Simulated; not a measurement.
# Yb under a change: Yb → Hf

Consider Yb in the fcc (Cu type) structure (space group Fm-3m, No. 225; a = 5.067 Å).

The change: every Yb is replaced by Hf, then cell and atoms are relaxed.

Method: PBEsol (plane waves to 420 eV, PAW, scalar-relativistic without spin-orbit coupling), earlier PAW set. Γ-centred 18×18×18 mesh, Fermi–Dirac width 0.05 eV, for the changed cell.

```tsv
quantity	base	changed	shift
lattice parameter a	506.7 pm	441.8 pm	-64.83 pm
shortest interatomic distance	358.3 pm	312.4 pm	-45.84 pm
band gap	zero	zero	–
```

Final structure:

```xyz
1
Lattice="0.0000 2.2092 2.2092 2.2092 0.0000 2.2092 2.2092 2.2092 0.0000" Properties=species:S:1:pos:R:3 pbc="T T T"
Hf     0.0000     0.0000     0.0000
```

Cost of the whole job for the changed cell (relaxation, final SCF and bands): roughly 30 core-seconds.

The state of the 4f shell was not checked for lower solutions. Stability against distortions was not tested. Starting moments died away, wholly or in part, for the base; another magnetic solution may exist. The final runs are not spin-polarised. This is not the structure that Hf has at room temperature and ambient pressure.

The program is an electronic-structure code.
